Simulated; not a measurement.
Consider a (11-20) superlattice of 1 layers of GaP and 3 of GaAs (both in the wurtzite type), in-plane lattice that of GaP; the cell holds Ga8P2As6 (GaP and GaAs held in this type, which need not be the stable form).

Methods: PBE (plane waves to 420 eV, PAW); HSE06 (plane waves to 420 eV, PAW). Geometries and values that name no level are of the first. Spin–orbit coupling is left out; PBE gaps are too small against experiment. Its k-point mesh 5×5×4, Fermi–Dirac width 0.01 eV. HSE06 ran on meshes of its own (3×3×2); its edges and gaps are taken over the mesh and over extra points off it, mostly where PBE has its edges.

Predict its period and gap.


- period = 8.17 Å
- in-plane lattice vector = 6.722 Å
- strain of bulk GaAs held on this lattice, in plane and along the normal = -4.14 and -4.17 %, then +2.85 %
- PBE gap of the superlattice over the mesh and listed points off it = 0.48 eV
- HSE06 gap of the superlattice over the mesh and listed points off it = 1.17 eV
